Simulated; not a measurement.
Ce: pressure series

Base system: Ce in the fcc (Cu type) structure (space group Fm-3m, No. 225).

```cif
data_Ce
_chemical_formula_sum 'Ce1'
_space_group_name_H-M_alt 'P 1'
_space_group_IT_number 1
_cell_length_a 3.29798
_cell_length_b 3.29798
_cell_length_c 3.29798
_cell_angle_alpha 60.000
_cell_angle_beta 60.000
_cell_angle_gamma 60.000
loop_
_space_group_symop_operation_xyz
  'x, y, z'
loop_
_atom_site_label
_atom_site_type_symbol
_atom_site_fract_x
_atom_site_fract_y
_atom_site_fract_z
_atom_site_occupancy
Ce1 Ce 0.00000 0.00000 0.00000 1
```

Cell and atoms are relaxed at each pressure.

Computed with r2SCAN, no spin-orbit coupling.

Notes on the quantities. enthalpy: H = E + PV relative to the base's energy.

```csv
change,enthalpy,volume per atom
base,–,25.36 Å³
pressure −2 GPa,-0.32 eV/atom,26.69 Å³
pressure −1 GPa,-0.16 eV/atom,25.98 Å³
pressure 0.3 GPa,+0.05 eV/atom,25.20 Å³
pressure 0.7 GPa,+0.11 eV/atom,24.98 Å³
pressure 1.5 GPa,+0.23 eV/atom,24.57 Å³
pressure 3 GPa,+0.46 eV/atom,23.91 Å³
pressure 5 GPa,+0.75 eV/atom,23.15 Å³
pressure 7.5 GPa,+1.11 eV/atom,22.34 Å³
pressure 10 GPa,+1.45 eV/atom,21.67 Å³
```

The 4f electrons are in the valence with no U and their state was not checked, so volumes and moments can be off. Load acts through the strain it causes; cell and atoms are relaxed under it. No phonon test of stability was made. No other phases were tried under pressure. Seeded moments were not kept for the base. The final runs are not spin-polarised.
